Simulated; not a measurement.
An input (PBE (PAW, no spin-orbit coupling)):

Input:
```yaml
crystal:
  lattice:
    - [-1.6507641724, 1.6507641724, 1.6602274689]
    - [1.6507641724, -1.6507641724, 1.6602274689]
    - [1.6696907655, 1.6696907655, -1.6602274689]
  atoms:
    - { symbol: Ta, position: [0, 0, 0] }
basis: { ecutwfc: 420, ecutrho_ratio: 4, xc_grid: 2, fft_grid_basis: typed }
kpoints: { mp_grid: { grid: [28, 28, 28] } }
hamiltonian:
  xc: pbe
  dispersion: none
  pseudopotentials: { kind: paw }
scf: { occupations: { method: fermi_dirac, width: 0.1 }, convergence: { dr2_threshold: 0.0000000001 } }
relax: { f_tol: 0.005, max_steps: 50 }
output: { forces: true, stress: true }
checkpoint: { write: state.ck, write_every: 1000 }
```

### Question
Which symmetry and how many k-points will the program report, and about how many plane waves at Γ?

### Answer
Space group Fmmm (ITA 69) with 8 operations, k-points 3060 of 21952, and 369 plane waves at Γ.

The cells carry an imposed strain or load. Whether these cells are dynamically stable was not tested. The final runs are not spin-polarised. The cell was made from Ta in the bcc (W type) structure (space group Im-3m, No. 229) by this change: tensor shear ε_xy = +0.57 %.
